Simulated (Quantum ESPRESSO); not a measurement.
**Several settings converged on VMo (Cmmm, 2 atoms in the cell)**

```xyz
2
Lattice="1.5296 -2.2129 0.0000 1.5296 2.2129 0.0000 0.0000 0.0000 4.2079" Properties=species:S:1:pos:R:3 pbc="T T T"
V      1.5296     0.0000     2.1039
Mo     0.0000     0.0000     0.0000
```

Base method: LDA (PZ), GBRV 1.5 ultrasoft (LDA) pseudopotentials (plane waves; Quantum ESPRESSO).

Base settings: ecutwfc = 50 Ry; ecutrho = 400 Ry; occupations = smearing; smearing = gauss; degauss = 0.0073499 Ry; potentials = {V: v_lda_v1.4.uspp.F.UPF, Mo: mo_lda_v1.uspp.F.UPF}; K_POINTS = automatic 6 6 4 0 0 0; conv_thr = 1e-10 Ry; mixing_beta = 0.3.

Core times come from one kind of shared machine, to one figure; runs under 30 s give none.

**Zone-centre phonons against the cutoff**

In this ladder: ph.x.tr2_ph = 1e-14; ph.x.fildyn = dyn.G; dynmat.x.fildyn = dyn.G; dynmat.x.asr = simple. Moved along: ecutrho.

The mesh stays at the base's, so the ladder's end is converged at best in this setting alone.

Frequencies are those of the unrelaxed cell, without the LO-TO term of polar crystals.

Only quantities that move along the ladder and can be compared are tabulated.

| ecutwfc | highest zone-centre frequency (cm⁻¹) |
|---|---|
| 25 Ry | 270.7 |
| 35 Ry | 269.1 |
| 50 Ry | 268.5 |
| 75 Ry | 268.5 |

Coarsest ecutwfc that holds the highest zone-centre frequency within 2 cm⁻¹ of the last step, with all finer ones: 35 Ry; the step before is off by 2.2 cm⁻¹.

**Zone-centre phonons against the mesh**

In this ladder: ph.x.tr2_ph = 1e-14; ph.x.fildyn = dyn.G; dynmat.x.fildyn = dyn.G; dynmat.x.asr = simple.

Frequencies are those of the unrelaxed cell, without the LO-TO term of polar crystals.

Only quantities that move along the ladder and can be compared are tabulated.

| K_POINTS | highest zone-centre frequency (cm⁻¹) | core time / last (rough) |
|---|---|---|
| automatic 4 4 2 0 0 0 | 264.3 | 0.2 |
| automatic 5 5 3 0 0 0 | 247.7 | 0.2 |
| automatic 6 6 4 0 0 0 | 268.5 | – |
| automatic 8 8 5 0 0 0 | 271.4 | 0.5 |
| automatic 10 10 6 0 0 0 | 267.4 | 1 |

Coarsest K_POINTS that holds the highest zone-centre frequency within 10 cm⁻¹ of the last step, with all finer ones: automatic 6 6 4 0 0 0; the step before is off by 20 cm⁻¹.

On the base run: the starting cell comes from a database of computed structures (which also holds hypothetical and non-ambient phases and stackings), without a prior relaxation at this level. Its lattice was rescaled by up to half a per cent. Spin polarisation is off. In the base run, with a pressure of about -8 GPa the cell is away from its equilibrium volume at this level. Without a gap this mesh is coarse (it stands for a supercell whose shortest vector is 16 Å).
